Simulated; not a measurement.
## How the equilibrium volume per atom of BN (model structure, started from the alpha GeTe type, R3m, No. 160, 2 atoms in the cell) moves with the method

No measured value is used here. At every level the cell relaxed to flat BN layers, stacked as in rhombohedral BN, so the volume mostly follows the spacing between weakly bound layers.

```tsv
level (code)	value (Å³/atom)
PBE	11.58
PBEsol	9.49
PBE-D3(BJ)	[?]
r²SCAN	9.29
```

Task: Complete the blanks.

Result: 
- PBE-D3(BJ), value (Å³/atom): 8.97

The program's density-functional and Hartree–Fock values are scalar-relativistic unless marked +SOC, with PAW data made under PBE.

The starting structure was made by putting B and N into the prototype, and its symmetry was kept in the relaxation.
